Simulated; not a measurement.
A periodic cell of Be (hcp) whose third vector is tilted, so that it holds one planar fault; atoms relaxed along the normal.

```xyz
18
Lattice="2.2648 0.0000 0.0000 1.1324 4.0658 0.0000 0.5662 -0.3839 15.4624" Properties=species:S:1:pos:R:3 pbc="T T T"
Be     0.0000    28.0765    14.6441
Be     2.2648     5.3102     0.8183
Be     0.0000     3.1196     1.0154
Be     2.2648     8.4298     2.4702
Be     0.0000     6.2392     2.7546
Be     2.2648    11.5494     4.1736
Be     0.0000     9.3588     4.4632
Be     2.2648    14.6690     5.8820
Be     0.0000    12.4785     6.1671
Be     2.2648    17.7887     7.5889
Be     0.0000    15.5981     7.8734
Be     2.2648    20.9083     9.2952
Be     0.0000    18.7177     9.5804
Be     2.2648    24.0279    10.9992
Be     0.0000    21.8373    11.2887
Be     2.2648    27.1475    12.7078
Be     0.0000    24.9569    12.9921
Be     2.2648    30.2671    14.4470
```

k-points: Γ-centred 18×10×3 mesh; occupations: Fermi-Dirac, 0.10 eV; spin polarisation not allowed. Spin-orbit coupling is left out.

Question: By how much is the crystal slipped, and what fault energy does the program with PBE give against the unslipped cell?

Answer: On the pyramidal I {10-11} plane the upper crystal moved by 9/12 of 1/3<11-20>, a shift of (1.70, 0.00) Å; the fault energy is 926 mJ/m² at the held height of the stack.
